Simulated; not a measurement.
Seebeck coefficient (μV/K, mean over directions) of p-type TlBr (Pm-3m) against carrier density, r2SCAN+D4 with spin-orbit coupling, rigid bands run with an electronic-structure code. Computed gap 1.62 eV; densities at which minority carriers matter at this gap, or further valleys turn the trend, are left out. Conductivity mass 0.46 mₑ (harmonic mean over directions), N_v = 2.2e19 cm⁻³ at 300 K.

```
hole density  300 K  500 K
------------  -----  -----
1e16 cm⁻³       873    962
1e17 cm⁻³       674    764
1e18 cm⁻³       476    566
3e18 cm⁻³       382    471
1e19 cm⁻³       282    370
3e19 cm⁻³       196    281
1e20 cm⁻³       117    196
3e20 cm⁻³        75    ___
```

Question: Fill in the missing entries.

Answer: 
- 3e20 cm⁻³, 500 K: 148

Rigid bands with a gap fixed in temperature, one relaxation time for all states, no polarons or phonon drag, and whether or not such doping can be reached. Geometry: cell and atoms relaxed with r2SCAN+D4.
